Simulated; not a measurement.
Substrate model: beta-cristobalite SiO2(111) with single silanols, 2x2 cell, lowest Si atoms H-capped and held; cell 10.3 x 10.3 Å at 60°; in-plane lattice constant set by hand; about 7 Å thick over the host's atoms, 24 atoms held. All values below come from PBE-D3(BJ) (plane waves to 420 eV, PAW). Sampling: 1x1x1 k points. The slab states were run without spin polarisation. No spin-orbit coupling. A thicker slab, a larger cell or a denser mesh can move such energies by a tenth of an eV or more. All energies are electronic energies at 0 K, without vibrations. Each state was relaxed from one prepared geometry.

One H2O a cell is brought to the surface left by an earlier step (the surface fragment of SnMe4 exchanges a second ligand with a neighbouring O-H group), after CH4 has left. Relaxed result near the molecule:

```
atom     x (Å)  y (Å)   z (Å)
------  ------  -----  ------
Si(12)   7.005  4.425   7.659
O(48)    5.129  7.940   9.065
O(50)    7.215  4.997   9.173
O(52)    2.172  4.020   9.087
H(53)    2.714  3.253   9.325
O(54)   10.011  8.729   9.277
H(55)   10.916  8.529   9.556
Sn(a0)   6.076  6.460  10.126
C(a9)    7.531  7.598  11.182
H(a10)   8.337  7.899  10.505
H(a11)   7.033  8.484  11.589
H(a12)   7.921  6.968  11.987
C(a13)   4.458  5.400  11.019
H(a14)   4.080  6.001  11.854
H(a15)   3.665  5.242  10.283
H(a16)   4.853  4.449  11.393
O(c0)    7.545  4.039  11.721
H(c1)    7.647  4.138  10.748
H(c2)    8.447  3.921  12.051
```

### Question
What is the adsorption energy against the free H2O and the slab before, and how much of it is dispersion?

### Answer
-0.39 eV (negative: bound); the D3 term gives -0.10 eV of it. Its closest contacts to the rest of the cell: H(c1)...O(50) 1.85 Å, O(c0)...O(50) 2.74 Å, O(c0)...H(a16) 2.74 Å.

Here SnMe4 is tetramethyltin. The cristobalite slab is an idealised model of a hydroxylated silica surface, not a relaxed bulk phase.
